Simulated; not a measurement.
## Pulling apart rock-salt ZrN on a (110) plane

A periodic column of 16 atoms of rock-salt ZrN on a (110) plane, 13.0 Å high with a cross-section of 14.93 Å², is opened rigidly by δ between two planes (NZr and NZr) that lie 1.62 Å apart in the crystal; no atom relaxes. E is the energy per area over the closed crystal. It reaches 5.54 J/m² at δ = 3.5 Å and 5.721 J/m² at 7 Å, which is taken as W, the work of separation into unrelaxed faces. Rose's binding relation, made for metals, has E = W·[1 - (1 + t)·exp(-t)] with t = δ/λ, so each row gives a t, and t should be a line through zero in δ. At large t a small error in W moves t much: 1 % in W is about 0.05 at t = 3. Level of theory: PBE (plane waves to 420 eV, PAW). All rows share a 13×9×4 k mesh and Fermi-Dirac smearing of 0.1 eV (energies taken to zero smearing), without spin polarisation or spin-orbit coupling.

```
δ (Å)     t  E (J/m²)
-----  ----  --------
0.30   0.53     0.572
0.45   0.80     1.099
0.60   1.08     1.671
0.80   1.44     2.417
1.00   1.81     3.085
1.70      ?         ?
```

Question: Using a straight line, estimate the missing t at δ = 1.70 from the other rows, showing the fit.

Answer: With u = δ - 0.63, the rows have u = -0.33000, -0.18000, -0.03000, 0.17000, 0.37000. Means: u 0, t 1.132. About the means, the sum of products is 0.56320 and the sum of squares of u is 0.30800; the slope is their ratio. Least squares gives t = 1.132 + 1.829·u. Residuals (row less fit): 0.002, -0.003, 0.003, -0.003, 0.001; standard error 0.003 (degrees of freedom: 3). The slope gives λ = 0.55 Å, and the line's value at δ = 0 is -0.02, where the relation has zero. The relation's largest opening stress is W/(e·λ) = 5.721/(2.718 × 0.55) × 10 = 38 GPa; the steepest step between computed openings has 38 GPa. At the withheld row, u = 1.07000, so t = 1.132 + 1.829 × 1.07000 = 3.089. The calculation gives 3.02, 0.069 below the prediction (2.8 % of the range of t in the table). The row lies outside the fitted rows, so this is an extrapolation.

 Openings of 0.15, 1.3, 2.2 and 2.8 Å were run too and aren't shown. Only series are tabulated where E rises all the way to W of 0.6 J/m² or more and the shown t lie near a line through zero, so the table doesn't show how often the relation holds.

In energy, the predicted t means E = 5.721 × [1 - (1 + 3.09)·exp(-3.09)] = 4.66 J/m², against 4.59 J/m² from the run.

Each row is one calculation, so residuals can be the form's limits or numerical noise.
